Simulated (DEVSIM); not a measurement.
Structure: Au/Ta2O5/SiO2/n-Si capacitor, at 300 K.

| layer (left to right) | material | thickness (nm) | Nd (cm⁻³) |
|---|---|---|---|
| 1 | Ta2O5 | 3.10 | - |
| 2 | SiO2 | 0.810 | - |
| 3 | Si | 4100 | 2e16 |

Metal gate on the left, work function 5.1 eV. Fixed charge at the semiconductor interface 0 cm⁻² (in units of +e); no interface traps.

The device is made up for the run: typed textbook-type constants, with dimensions and the other settings drawn at random. Values at 300 K.

```
parameter      Ta2O5  SiO2       Si
-------------  -----  ----  -------
gap (eV)         4.4     9    1.124
affinity (eV)    3.3   0.9     4.05
permittivity      24   3.9     11.7
Nc (cm⁻³)          -     -  2.86e19
Nv (cm⁻³)          -     -   3.1e19
```

DEVSIM, 1D Poisson equation in equilibrium, Boltzmann statistics, complete ionisation; no quantum confinement or tunnelling. Metal contacts follow the ideal Schottky-Mott rule: no Fermi-level pinning, no interface dipoles.

Base results: minimum of the low-frequency capacitance (μF/cm²) 0.0518; threshold voltage (band bending 2φF) (V) 0.09; flat-band voltage (V) 0.86.

What follows from this one change: substrate doping 2e+16 → 2e+15 cm^-3?

minimum of the low-frequency capacitance 0.0518 → 0.0188 μF/cm²; threshold voltage (band bending 2φF) 0.09 → 0.17 V; flat-band voltage 0.86 → 0.80 V.

What follows from this one change: fixed charge 0 → -5.7e+12 cm^-2?

minimum of the low-frequency capacitance 0.0518 → 0.0534 μF/cm²; threshold voltage (band bending 2φF) 0.09 → 0.44 V; flat-band voltage 0.86 → 1.21 V.
